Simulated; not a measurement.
TaC, response to strain

Start from TaC in the rock salt structure (space group Fm-3m, No. 225; a = 4.462 Å; relaxed with 0.1 eV smearing). Axes: x, y, z lie along the cube axes.

Strains are applied to the cell and any free atomic positions relax; under biaxial strain the out-of-plane vector relaxes too.

Calculations: r2SCAN (PAW, spin-orbit coupling left out).

Candidates:
(a) strain tensor (xx, yy, zz, yz, xz, xy) = (+0.62, −2.14, −0.02, −0.92, +1.01, −1.50) %
(b) isotropic strain −3.44 %
(c) biaxial strain −3.41 %, plane normal [001], relaxed out of plane
(d) biaxial strain +1.43 %, plane normal [110], relaxed out of plane

Notes on the quantities. energy relative to the base: free energy F.

Task: Order them by energy relative to the base, lowest first.

Result: (d) biaxial strain +1.43 %, plane normal [110], relaxed out of plane (+9.7 meV/atom), (a) strain tensor (xx, yy, zz, yz, xz, xy) = (+0.62, −2.14, −0.02, −0.92, +1.01, −1.50) % (+24 meV/atom), (c) biaxial strain −3.41 %, plane normal [001], relaxed out of plane (+76 meV/atom), (b) isotropic strain −3.44 % (+140 meV/atom)

A biaxial case was relaxed in a doubled cell and then solved in the primitive one. Stability against distortions was not tested. All final runs are without spin polarisation. An odd electron count without spin: TaC.
